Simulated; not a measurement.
**How the band gap of CdInNO (model structure, started from the AlSiCN type, P3m1, No. 156, 4 atoms in the cell) moves with the method**

No measured value is used here.

| level (code) | value (eV) |
|---|---|
| LDA | 0.00 |
| PBE | 0.00 |
| PBEsol | 0.00 |
| PBEsol+SOC | 0.01 (direct) |
| r²SCAN | 0.00 |
| r²SCAN+SOC | 0.01 (direct) |
| HSE06 | 0.67 |

Computed values are for a static lattice. Spin–orbit coupling is included only where a level's name says +SOC; with heavier elements it mostly lowers gaps and can invert bands. A gap of zero means that the bands touch or overlap; how far they overlap is not shown.  HSE06: PBE has no gap here, and a hybrid on a coarse mesh can open a false one. HSE06: the gap is read on the k mesh or supercell of the run alone and can be too large. Values are at the PBEsol cell. Cutoffs and k meshes differ between the levels. The program's density-functional and Hartree–Fock values are scalar-relativistic unless marked +SOC, with PAW data made under PBE.

A model structure was made by putting elements into a prototype or built by hand; it is no filed structure, need not be a known phase, and can be a saddle point held by its symmetry.

The program is an electronic-structure code.
